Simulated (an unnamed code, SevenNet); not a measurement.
## Chalcopyrite LiInTe₂: properties by level of theory

| level (code) | lattice parameter a (Å) | lattice parameter c (Å) |
|---|---|---|
| SevenNet-0 (SevenNet) | 6.518 | 12.767 |
| PBEsol (unnamed code) | 6.416 | 12.590 |
| revPBE (unnamed code) | 6.617 | 12.944 |
| rVV10 (unnamed code) | 6.476 | 12.857 |
| HSE06 (unnamed code) | 6.474 | 12.661 |

Caveats: revPBE's cell is over a tenth larger in volume than the published one; this functional tends to bind solids too weakly and so to give too large cells. The unnamed code's density-functional and Hartree–Fock values are scalar-relativistic unless marked +SOC, with PAW data made under PBE.

Static lattice: no zero-point or thermal effects.

The unnamed code is an electronic-structure program.
